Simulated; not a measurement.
Defect migration in SrMoO4 (C2/c): O vacancy, charge state +2. Calculation: PBE, PAW (plane waves to 420 eV).

96-site cell at the relaxed PBE lattice, the Γ point alone, smearing 0.01 eV, spin-restricted, no finite-size correction. Static, classical nuclei. The charge state is imposed; whether it is stable for some Fermi level was not computed. Forms of the defect that were not tried may lie lower.

Barriers: single points on a 2×2×2 k-point mesh shifted by half a step at the bands' geometries.

The step: one O atom jumps into the vacancy from a nearby O site (strongly reconstructed ends); the atom moves 3.13 Å along (0.21, -0.09, 0.70) of the unit cell; at the start one Mo stands off the lattice site; at the end one Mo stands off the lattice site; the moving atom starts with neighbours Mo at 1.78 Å and ends with Mo at 1.78 Å.

Problem. What migration barrier of this step does PBE, PAW give?

Solution. 0.67 eV, the same both ways. At the saddle the moving atom has neighbours Mo at 1.89, Mo at 1.92 Å. The saddle point's order was not checked.
